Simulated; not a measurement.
A run: Ti with a change (tensor shear ε_xz = −1.64 %); r2SCAN, no spin-orbit coupling, earlier PAW set.

Input:

Input:
```yaml
crystal:
  lattice:
    - [4.5682362759, 0, -0.0749190749]
    - [-2.2841181379, 3.9562086654, 0.0374595375]
    - [-0.0463531764, 0, 2.8264131973]
  atoms:
    - { symbol: Ti, position: [0, 0, 0] }
    - { symbol: Ti, position: [0.3333333333, 0.6666666667, 0.5] }
    - { symbol: Ti, position: [0.6666666667, 0.3333333333, 0.5] }
basis: { ecutwfc: 500, ecutrho_ratio: 4, xc_grid: 4, fft_grid_basis: typed }
kpoints: { mp_grid: { grid: [15, 15, 20] } }
hamiltonian:
  xc: r2scan
  dispersion: none
  pseudopotentials: { paw: { folder: ./paw }, kind: paw }
scf: { occupations: { method: fermi_dirac, width: 0.1 }, convergence: { dr2_threshold: 0.0000000003 } }
relax: { f_tol: 0.005, max_steps: 50 }
output: { forces: true, stress: true }
checkpoint: { write: state.ck, write_every: 1000 }
```

Output (explanatory and most iteration lines left out):

```
Relaxation: its limit of steps is 50 (relax.max_steps)
Pseudopotential: Ti, paw, valence charge 12
Crystal: 3 atoms, lattice volume = 51.068 Å³
Basis set: ecut = 500 eV, 1311 PW (Γ), exchange–correlation on 144×144×96 points (64 copies of the dense FFT grid, shifted against one another)
Bands: 22, of which v1, the nominal top of the filled ones, is band 18 counted from 1 (17 counted from 0)
Symmetry: 4 space group operations
Space group: C2/m (ITA 12), of the structure as read, at distance tolerance 3.7e-5 Å
k-points: 1208 of 4500
Functional: x = r2scan, c = r2scan; τ floored in thin density (d = 2e-4 eV/Å³)
SCF iter   1: F=—  HF=-7513.795724 eV  |F-HF|=—  |Δ(HF+E_count)|=         —  Δρ=7.04e-2  dr2=2.69e0  dr2_τ=9.44e-2  ethr=3.10e-3  ⟨swp⟩=3.1  Hψ=92526  notcnv=0
SCF iter   2: F=—  HF=-7513.279838 eV  |F-HF|=—  |Δ(HF+E_count)|=   5.16e-1  Δρ=2.96e-2  dr2=5.67e-1  dr2_τ=1.96e-2  ethr=3.10e-3  ⟨swp⟩=2.4  Hψ=60534  notcnv=0
SCF 1 converged in 12 iterations: F = -7513.199629 eV  dr2 = 8.04e-11
relax step   1: F+E_penalty+E_count = -7513.19962879 eV  Δ(F+E_penalty+E_count) = +0.000e0 eV  max|allowed force component| = 5.918e-3 eV/Å  Δτ_max = 0.0000 Å  (12 SCF iters, accepted)
Crystal: 3 atoms, lattice volume = 51.068 Å³
SCF iter   1: F=—  HF=-7513.199613 eV  |F-HF|=—  |Δ(HF+E_count)|=         —  Δρ=8.76e-5  dr2=5.47e-6  dr2_τ=2.28e-5  ethr=1.58e-8  ⟨swp⟩=1.4  Hψ=85648  notcnv=0
SCF iter   2: F=—  HF=-7513.199633 eV  |F-HF|=—  |Δ(HF+E_count)|=   1.99e-5  Δρ=2.77e-5  dr2=6.77e-7  dr2_τ=5.35e-8  ethr=1.52e-8  ⟨swp⟩=2.0  Hψ=47717  notcnv=0
SCF 2 converged in 7 iterations: F = -7513.199633 eV  dr2 = 1.03e-11
relax step   2: F+E_penalty+E_count = -7513.19963335 eV  Δ(F+E_penalty+E_count) = -4.559e-6 eV  max|allowed force component| = 2.737e-3 eV/Å  Δτ_max = 0.0005 Å  (7 SCF iters, accepted)
Crystal: 3 atoms, lattice volume = 51.068 Å³
SCF iter   1: F=—  HF=-7513.199633 eV  |F-HF|=—  |Δ(HF+E_count)|=         —  Δρ=2.47e-7  dr2=1.03e-11  dr2_τ=1.21e-12  ethr=1.00e-12  ⟨swp⟩=2.0  Hψ=159380  notcnv=0
SCF iter   2: F=-7513.199633 eV  HF=-7513.199633 eV  |F-HF|=0.00e0  |Δ(HF+E_count)|=  8.19e-12  Δρ=1.71e-7  dr2=1.21e-11  dr2_τ=7.17e-13  ethr=1.00e-12  ⟨swp⟩=3.0  Hψ=60738  notcnv=0
SCF 3 converged in 2 iterations: F = -7513.199633 eV  dr2 = 1.21e-11
SCF converged after 2 iterations
Free energy (F): -7513.199633 eV
Internal energy: -7513.111120 eV  (E = F + TS)
E sigma→0 (E₀):  -7513.155377 eV
Entropy (-TS):   -0.088514 eV (-29.505 meV/atom)
Fermi energy:    13.509836 eV
--- Forces (eV/Å), atoms counted from 1 ---
  atom   1  Ti    -0.00000000     0.00000000     0.00000000
  atom   2  Ti    -0.00000000    -0.00274039    -0.00000000
  atom   3  Ti     0.00000000     0.00274039     0.00000000
--- Stress (GPa, compression-positive) ---
        0.094884      -0.000000       2.038326
       -0.000000      -0.009698      -0.000000
        2.038326      -0.000000       0.061384
  P = ⅓ Tr σ = 0.0489 GPa (0.489 kbar)
--- Relaxed structure (2 steps of the walk, 2 accepted, 0 SCFs on fresh bases) ---
  atoms:
    - { symbol: Ti, position: [2.878903201529303e-32, 2.1000135889570822e-43, 7.609747636413498e-34] }
    - { symbol: Ti, position: [0.33326677073731353, 0.6665335414746273, 0.5000000000000001] }
    - { symbol: Ti, position: [0.6667332292626866, 0.33346645852537304, 0.5000000000000001] }
```

The cells carry an imposed strain or load. Whether these cells are dynamically stable was not tested. The final runs are not spin-polarised. The cell was made from Ti (space group P6/mmm, No. 191; a cell from a computed database, its experimental status unchecked) by this change: tensor shear ε_xz = −1.64 %. This is not the structure that Ti has at room temperature and ambient pressure.
